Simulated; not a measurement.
**Lattice constant a of diamond and zinc-blende semiconductors: PBEsol against PBE**

unnamed code (plane waves, PAW); cells keep the symmetry of their structure type. The program is a plane-wave DFT code; potentials: the later of its two PAW sets. Static lattice, each level relaxed to under 0.1 GPa.

Here x stands for PBE a and y for PBEsol less PBE.

| solid | PBE a (Å) | PBEsol less PBE (Å) |
|---|---|---|
| BN | 3.625 | ? |
| AlN | 4.403 | -0.026 |
| BeS | 4.876 | -0.038 |
| ZnS | 5.443 | -0.087 |
| AlAs | 5.728 | -0.054 |
| GaAs | 5.744 | -0.086 |
| InAs | 6.186 | -0.099 |
| CdTe | 6.618 | -0.129 |
| Sn | 6.656 | -0.115 |

Using a straight line, estimate the missing y at x = 3.625 from the other rows, showing the fit.

With u = x - 5.7, the rows have u = -1.2970, -0.8240, -0.2570, 0.0280, 0.0440, 0.4860, 0.9180, 0.9560. Means: u 0.0067500, y -0.0793. About the means, the sum of products is -0.19010 and the sum of squares of u is 4.4224; the slope is their ratio. Least squares gives y = -0.0790 - 0.04299·u. Residuals (row less fit): -0.0028, 0.0056, -0.0190, 0.0262, -0.0051, 0.0009, -0.0105, 0.0051; standard error 0.0144 (degrees of freedom: 6). The slope is -0.0430 with a standard error of 0.0069. At the withheld row, u = -2.0750, so y = -0.0790 - 0.04299 × (-2.0750) = 0.0102 Å. The calculation gives -0.019 Å, 0.0292 Å below the prediction (26.5 % of the range of y in the table). The row lies outside the fitted rows, so this is an extrapolation. From the scatter of the fitted rows alone, a prediction at this place has a standard error of 0.0210 Å, so the miss is 1.4 times that.

AlN is here a metastable form; wurtzite is the usual one. Sn is here grey tin, stable below 13 °C. The rows are a random draw from the solids of this series computed here; series whose standard error about the line passes 12 to 30 % of the range of y, or with no trend, aren't shown in this form.
